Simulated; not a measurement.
Worked example: relaxation of the atoms of InAs (R3m, 2 atoms in the cell).

Computed with LDA (PW92), PAW files made with PBE (plane waves).

The change in words: one atom moved by 0.15 angstrom; relax: default → atoms; relax.f_tol: default → 0.2 eV/Å. Reference geometry:
```xyz
2
Lattice="0.0000 3.0209 3.0209 3.0209 0.0000 3.0209 3.0209 3.0209 0.0000" Properties=species:S:1:pos:R:3 pbc="T T T"
In     0.0000     0.0000     0.0000
As     1.5105     1.5105     1.5105
```

Reference input (self-consistent single point, DFT, LDA (PW92), plane waves, PAW files made with PBE): basis.ecutwfc = 420 eV; kpoints.mp_grid.grid = 7 7 7; hamiltonian.xc = lda; hamiltonian.pseudopotentials = {kind: paw} (the program's default PAW files); scf.occupations.method = fermi_dirac; scf.occupations.width = 0.05 eV. This run's input differs from it in these lines:

```diff
@@ -7,3 +7,3 @@
   atoms:
-    - { symbol: In, position: [0.00000000, 0.00000000, 0.00000000] }
+    - { symbol: In, position: [0.01433400, 0.01433400, 0.01433400] }
     - { symbol: As, position: [0.25000000, 0.25000000, 0.25000000] }
@@ -23,2 +23,4 @@
     width: 0.05
+relax:
+  f_tol: 0.2
 output:
```

Output (repeated stretches shortened):

```
   [... SCF lines of the steps left out ...]
relax step   1: F+E_penalty+E_count = -10231.19315543 eV  Δ(F+E_penalty+E_count) = +0.000e0 eV  max|allowed force component| = 8.382e-1 eV/Å  Δτ_max = 0.0000 Å  (6 SCF iters, dr2 threshold 1.00e-4 eV, accepted)
relax step   2: F+E_penalty+E_count = -10231.29220876 eV  Δ(F+E_penalty+E_count) = -9.905e-2 eV  max|allowed force component| = 7.101e-2 eV/Å  Δτ_max = 0.0835 Å  (5 SCF iters, dr2 threshold 4.39e-5 eV, accepted)
relax step   3: F+E_penalty+E_count = -10231.29221003 eV  Δ(F+E_penalty+E_count) = -1.274e-6 eV  max|allowed force component| = 7.070e-2 eV/Å  Δτ_max = 0.0000 Å  (3 SCF iters, accepted)
the relaxation is at rest under the 6 symmetry operations that the run kept from its start: a minimum is not shown …
Stability not checked: this state was not tested for a lower state beside it, because too few of the mixer's solves of this state at the end of the SCF gave a …
Free energy (F): -10231.292210 eV
Internal energy: -10231.291571 eV  (E = F + TS)
E sigma→0 (E₀):  -10231.291890 eV
Entropy (-TS):   -0.000639 eV (-0.320 meV/atom)
Fermi energy:    7.439290 eV
--- Forces (eV/Å), atoms counted from 1 ---
  atom   1  In     0.07066396     0.07066396     0.07066396
   [... lines left out ...]
--- Relaxed structure (3 steps of the walk, 3 accepted, 0 SCFs on fresh bases) ---
  F+E_penalty+E_count = -10231.29221003 eV   max|allowed force component| = 7.070e-2 eV/Å
  atoms:
    - { symbol: In, position: [0.0063519423317670715, 0.00635194233176707, 0.006351942331767072] }
    - { symbol: As, position: [0.2579820576682329, 0.2579820576682329, 0.2579820576682329] }
```

The run converged. 

Summary of the result:
| Item | Result |
|---|---|
| Free energy E − TS (on the zero of these files) | -10231.2922 eV |
| Pressure | -0.43 GPa |
| Largest force (vector length) | 0.123 eV/Å |
| Relaxation steps | 3 |

The starting cell has typed, rounded lattice constants, without a prior relaxation at this level. Its lattice was rescaled by up to half a per cent. For this run, on top of that: one atom moved by 0.15 angstrom. The loose force threshold of 0.2 eV/Å stopped the relaxation after a step that slightly overshot the ideal zinc-blende arrangement, where the forces vanish by symmetry, so the R3m symmetry of the end is a remnant of the displaced start. The program's pressure includes its estimate of the finite-basis (Pulay) stress. A gap is left out here, as mesh or smearing make it unsure.

Keys are those of the program.
